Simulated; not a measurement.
## Re: response to strain

Base system: Re in the hcp (Mg type) structure (space group P6_3/mmc, No. 194; a = 2.776 Å, c = 4.481 Å; relaxed with 0.1 eV smearing). Axes: x lies along a and z along c of the hexagonal cell.

Strains are applied to the cell and any free atomic positions relax; under biaxial strain the out-of-plane vector relaxes too.

Calculations: Kohn–Sham DFT with the PBE functional, run with PAW and 420 eV plane waves, scalar-relativistic without spin-orbit coupling.

Candidates:
(a) biaxial strain +1.50 %, plane normal [001], relaxed out of plane
(b) biaxial strain +2.00 %, plane normal [001], relaxed out of plane
(c) biaxial strain −1.50 %, plane normal [001], relaxed out of plane
(d) biaxial strain −0.50 %, plane normal [001], relaxed out of plane
(e) biaxial strain −1.00 %, plane normal [001], relaxed out of plane

Notes on the quantities. in-plane stress: mean in-plane stress (compression positive).

Problem. Order them by in-plane stress, lowest first.

Solution. (b) biaxial strain +2.00 %, plane normal [001], relaxed out of plane (-12.4 GPa), (a) biaxial strain +1.50 %, plane normal [001], relaxed out of plane (-9.7 GPa), (d) biaxial strain −0.50 %, plane normal [001], relaxed out of plane (+3.7 GPa), (e) biaxial strain −1.00 %, plane normal [001], relaxed out of plane (+7.7 GPa), (c) biaxial strain −1.50 %, plane normal [001], relaxed out of plane (+11.9 GPa)

Whether these cells are dynamically stable was not tested. All final runs are without spin polarisation.
